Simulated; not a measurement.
Pt₃Cd (Pm-3m), PBEsol, DFPT electron-phonon coupling, linearised Boltzmann equation run with an electronic-structure code: phonon-limited resistivity 11.0 μΩ·cm at 300 K, 14.8 μΩ·cm at 400 K, Drude plasma energy 6.48 eV.

### Question
What temperature coefficient of resistance follows, and how does it compare with 1/T?

### Answer
(ρ₄₀₀ − ρ₃₀₀)/(100 K × ρ₃₀₀) = 3.45×10⁻³ K⁻¹, against 1/T = 3.33×10⁻³ K⁻¹ for a resistivity proportional to T. It lies higher because phonons are still being populated at 300 K; impurities would add a constant and lower it.

### Question
Estimate the electronic thermal conductivity at 300 K by the Wiedemann-Franz law (L₀ = 2.44×10⁻⁸ W·Ω/K²).

### Answer
L₀T/ρ = 2.44×10⁻⁸ × 300/(11.0×10⁻⁸) = 66.5 W/(m·K). Inelastic scattering puts the true Lorenz number somewhat under L₀ near and below the Debye temperature.

### Question
What is the classical skin depth at 100 GHz (nonmagnetic, μ₀ = 1.257×10⁻⁶ H/m)?

### Answer
δ = √(ρ/(π f μ₀)) = 528 nm.

A metal at this level (no band gap). Only scattering by harmonic phonons is included (no impurities, grain boundaries, electron-electron scattering or thermal expansion). Spin-orbit coupling is left out, which matters with elements this heavy. The run warned that the eigensolver left some states short of its tolerance. Halving the electron mesh (20x20x20) moves the resistivity by up to 5 % at 300 K. Smearing 0.20 eV; phonons on a 4x4x4 q mesh, which this run doesn't test.

Computed structure with no diffraction record at hand here (it may be known, metastable or hypothetical): Pt3Cd (Pm-3m).
